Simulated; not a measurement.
Two hypothetical phases are included (B and C): elements placed on a structure type. At ambient conditions Ni and Al are both fcc.

By PBEsol, each system below comes out a metal.

Ballistic conductance counts the channels of both spins, as a mean over 0.1 eV about the Fermi level; spin-orbit coupling is left out.

A. Co (P6_3/mmc, hcp (Mg type), 2 atoms a cell, 10.6 Å³ an atom, -6 GPa at this level), current normal to (100), imposed ferromagnetic order
B. Ni (Pm-3m, simple cubic, hypothetical, 1 atom a cell, 12.3 Å³ an atom, -4 GPa at this level), current normal to (110), imposed ferromagnetic order
C. Al (Fd-3m, diamond, hypothetical, 2 atoms a cell, 26.7 Å³ an atom), current normal to (110)

Task: Order them by ballistic conductance per area (highest first) at the level the program with PBEsol.

Result: B (2.2 × 10¹⁵ S/m²), A (1.1 × 10¹⁵ S/m²), C (0.87 × 10¹⁵ S/m²)
